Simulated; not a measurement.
End structure of the (100) surface of rock-salt TaC, N on all C sites of the top plane (bottom of the slab: a bare face, its two planes held):

```
CELL_PARAMETERS angstrom
      3.16473     0.00000     0.00000
      0.00000     3.16473     0.00000
      0.00000     0.00000    27.50000
ATOMIC_POSITIONS crystal
  C  0.00000 0.00000 0.29711
  Ta 0.50000 0.50000 0.29711
  C  0.50000 0.50000 0.37848
  Ta 0.00000 0.00000 0.37848
  C  0.00000 0.00000 0.46022
  Ta 0.50000 0.50000 0.45866
  C  0.50000 0.50000 0.53965
  Ta 0.00000 0.00000 0.54171
  C  0.00000 0.00000 0.62233
  Ta 0.50000 0.50000 0.62001
  N  0.50000 0.50000 0.70676
  Ta 0.00000 0.00000 0.69702
```

Slab: 12 atoms, 11.2 Å thick at the start; k 12x12x1, smearing 0.1 eV, dipole-corrected; single point; on the structure that PBE left under its start's symmetry; no spin, no spin-orbit, no U. In PBE it is, or lies within 0.01 eV a 1x1 cell of, the lowest of the 2 structures of its composition computed so far; larger cells were not tried.

Question: Give the work function of the top face at the level r2SCAN, at the PBE geometry run with an electronic-structure code.

Answer: 3.13 eV
